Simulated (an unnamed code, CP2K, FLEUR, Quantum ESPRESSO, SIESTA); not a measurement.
**Sc (P1, 4 atoms in the cell) computed with different codes at matched settings**

Self-consistent single point, at a second geometry (atoms moved at random). First geometry:

```xyz
4
Lattice="3.2220 0.0000 0.0000 -1.6110 2.7903 0.0000 0.0000 0.0000 10.3667" Properties=species:S:1:pos:R:3 pbc="T T T"
Sc     0.0000     0.0000     0.0000
Sc     0.0000     0.0000     5.1834
Sc     0.0000     1.8602     2.5917
Sc     1.6110     0.9301     7.7750
```

Second geometry:
```
Sc
1.0
    3.22198     0.00000     0.00000
   -1.61099     2.79031     0.00000
    0.00000     0.00000    10.36672
Sc
4
Direct
  0.00095   0.01266   0.00195
  0.01776   0.02166   0.49969
  0.32972   0.65855   0.24894
  0.65157   0.30713   0.74943
```

Shared settings, as the unnamed code writes them: kpoints.mp_grid.grid = 8 8 3; scf.occupations.method = fermi_dirac; scf.occupations.width = 0.0073 Ry. Potentials and cutoffs stand in the table.

```csv
code,model,ΔF from the first geometry (meV/atom),pressure (GPa),largest force (eV/Å),cutoff
Quantum ESPRESSO,"PBE, SSSP 1.1.2 efficiency (PBE) pseudopotentials",3.7,3.47,0.158,60 Ry
unnamed code,"PBE, PAW files",3.7,3.39,0.157,30.9 Ry
FLEUR,"PBE, all-electron FLAPW (FLEUR), scalar-relativistic valence",3.8,–,–,Kmax 3.8 1/bohr
SIESTA,"GGA PBE, numerical atomic orbitals DZP, PseudoDojo PBE standard norm-conserving potentials (rewritten from UPF to PSML)",3.5,1.78,0.154,grid 300 Ry
CP2K,"PBE, GPW, DZVP-MOLOPT-SR-GTH basis, GTH-PBE potentials (GTH_POTENTIALS)",3.5,3.63,0.153,grid 600 Ry
```

Size of the force on each atom (eV/Å): Sizes of forces hide their directions.

```tsv
code	Sc1	Sc2	Sc3	Sc4
Quantum ESPRESSO	0.158	0.139	0.126	0.156
unnamed code	0.157	0.139	0.126	0.156
SIESTA	0.154	0.136	0.123	0.152
CP2K	0.153	0.131	0.122	0.149
```

A dash marks a value that a program does not give, or that is left out as unsure.

The spread over the programs that give each value: ΔF from the first geometry within 0.3 meV/atom; pressure within 1.85 GPa; largest force within 0.005 eV/Å.

SIESTA and CP2K use small atom-centred bases, whose incompleteness enters pressures, forces and empty levels differently from a plane-wave cutoff. FLEUR treats all electrons, but the usual bases taken here (sphere radii, linearisation, local orbitals, empty states) were not tested for convergence, so the values are no reference for the others. The unnamed code's pressure is given at a fixed set of plane waves, as the other plane-wave codes print theirs. In the pressure, SIESTA (by 1.64) lies more than 1 GPa from the median of the plane-wave programs.

The starting cell was generated: these elements placed on a structure prototype, without a prior relaxation; it need not be a known phase or ordering of this composition. Its lattice was rescaled by a random factor within 2.5 % of one. For this run, on top of that: atoms moved at random.

Keys are those of the unnamed code.
